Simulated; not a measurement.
Worked example: self-consistent single point of a sheet of CdI₂ (3 atoms in the cell) in the unnamed code.

Method: PBE (plane waves, PAW; the unnamed code).

```
CdI2
1.0
    4.24000     0.00000     0.00000
   -2.12000     3.67195     0.00000
    0.00000     0.00000    17.44736
Cd I
1 2
Direct
  0.00021   0.98071   0.49743
  0.29658   0.64409   0.60294
  0.70321   0.37520   0.39962
```

Reference input (self-consistent single point, DFT, PBE, plane waves, default PAW files): basis.ecutwfc = 420 eV; kpoints.mp_grid.grid = 9 9 1; hamiltonian.xc = pbe; hamiltonian.pseudopotentials = {kind: paw} (the program's default PAW files); scf.occupations.method = gaussian; scf.occupations.width = 0.136 eV. This run's input differs from it in these lines:

Unnamed-code input:
```diff
@@ -12,3 +12,3 @@
 kpoints:
-  mp_grid: { grid: [9, 9, 1] }
+  mp_grid: { grid: [6, 6, 1] }
 hamiltonian:
```

Output, abridged:

```
SCF iter   1: F=—  HF=-23281.961915 eV  |F-HF|=—  |Δ(HF+E_count)|=         —  Δρ=5.68e-4  dr2=1.73e-3  ethr=1.77e-3  ⟨swp⟩=11.4  Hψ=3623  notcnv=0
all-band conjugate gradients solve this SCF's bands
preconditioner: auto → Resta (q_TF=auto, 2.084 Å⁻¹)
SCF iter   2: F=—  HF=-23281.963844 eV  |F-HF|=—  |Δ(HF+E_count)|=   1.93e-3  Δρ=4.38e-4  dr2=1.53e-3  ethr=3.21e-6  ⟨swp⟩=3.1  Hψ=1404  notcnv=0  defer=1
   [... lines left out ...]
SCF iter   4: F=—  HF=-23281.963934 eV  |F-HF|=—  |Δ(HF+E_count)|=   1.58e-4  Δρ=6.24e-5  dr2=1.14e-5  ethr=2.17e-7  ⟨swp⟩=2.0  Hψ=921  notcnv=0  defer=1
SCF iter   5: F=—  HF=-23281.963815 eV  |F-HF|=—  |Δ(HF+E_count)|=   1.19e-4  Δρ=2.07e-5  dr2=2.88e-6  ethr=2.11e-8  ⟨swp⟩=3.0  Hψ=1045  notcnv=0  defer=11
SCF iter   6: F=—  HF=-23281.963816 eV  |F-HF|=—  |Δ(HF+E_count)|=   9.69e-7  Δρ=7.07e-6  dr2=2.53e-7  ethr=5.33e-9  ⟨swp⟩=2.0  Hψ=787  notcnv=0  defer=13
SCF iter   7: F=-23281.963817 eV  HF=-23281.963817 eV  |F-HF|=8.20e-9  |Δ(HF+E_count)|=   1.22e-7  Δρ=1.49e-6  dr2=9.77e-9  ethr=1.85e-10  ⟨swp⟩=14.1  Hψ=3256  notcnv=0
SCF 1 converged in 7 iterations: F = -23281.963817 eV  dr2 = 9.77e-9
Free energy (F): -23281.963817 eV
Internal energy: -23281.963817 eV  (E = F + TS)
E sigma→0 (E₀):  -23281.963817 eV
Fermi energy:    -0.086872 eV
--- Forces (eV/Å), atoms counted from 1 ---
  atom   1  Cd    -0.07678659     0.39036214     0.49991497
  atom   2  I      0.12609232    -0.02370099    -0.21357048
  atom   3  I     -0.04930871    -0.36665248    -0.28633665
--- Stress (GPa, compression-positive) ---
        0.402845       0.012243       0.186546
        0.012243       0.564605       0.343306
        0.186546       0.343306       0.055962
  P = ⅓ Tr σ = 0.3411 GPa (3.411 kbar)
  The stress holds the Pulay correction. Without it, at fixed plane waves, as pw.x and ABINIT print it: P = 0.3303 GPa
```

The run converged in 7 iterations. Against the reference run the free energy hardly moves (within 1 meV/atom), the largest force stays at 0.639 eV/Å and the gap on the mesh goes from 2.317 to 2.260 eV.

The starting cell was generated: these elements placed on a structure prototype, without a prior relaxation; it need not be a known phase or ordering of this composition. Its atoms were displaced at random. Spin-orbit coupling is off.
